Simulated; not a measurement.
CaAlSiH with two functionals, pressure −2 GPa

Start from CaAlSiH (space group P3m1, No. 156; a = 4.143 Å, c = 4.699 Å; a cell from a computed database, its experimental status unchecked).

(Cell as relaxed with PBE.)

Levels (PAW, earlier PAW set): PBE (420 eV, spin-orbit coupling left out); r2SCAN (500 eV, scalar-relativistic without spin-orbit coupling).

Each level relaxes its own structure.

| base | PBE | r2SCAN |
|---|---|---|
| volume per atom | 17.46 Å³ | 17.43 Å³ |
| lattice parameter a | 4.143 Å | 4.126 Å |
| band gap | 0.36 eV | 0.64 eV |

The change: hydrostatic tension (pressure −2 GPa).

| quantity | PBE | r2SCAN |
|---|---|---|
| valley order (the lowest conduction-band minima on the path, energy above the VBM, named in the base's zone) | M (1/2, 0, 0) 0.44 eV; K (1/3, 1/3, 0) 0.93 eV; H (1/3, 1/3, 1/2) 1.41 eV; A (0, 0, 1/2) 1.61 eV | (withheld) |
| shift of the gap caused by the change | +0.08 eV | (withheld) |
| volume per atom | 18.26 Å³ | (withheld) |

Task: Given the PBE results, estimate those of r2SCAN.

Result: 
- valley order (the lowest conduction-band minima on the path, energy above the VBM, named in the base's zone), r2SCAN: M (1/2, 0, 0) 0.70 eV; K (1/3, 1/3, 0) 1.26 eV; H (1/3, 1/3, 1/2) 1.84 eV; A (0, 0, 1/2) 1.91 eV
- shift of the gap caused by the change, r2SCAN: +0.06 eV
- volume per atom, r2SCAN: 18.16 Å³

Both order the valleys alike; PBE's volume per atom lies 0.106 Å³ above r2SCAN's (0.6 %). Neither level is exact; r2SCAN is the comparison here, not a measurement.

Load acts through the strain it causes; cell and atoms are relaxed under it. Whether these cells are dynamically stable was not tested.
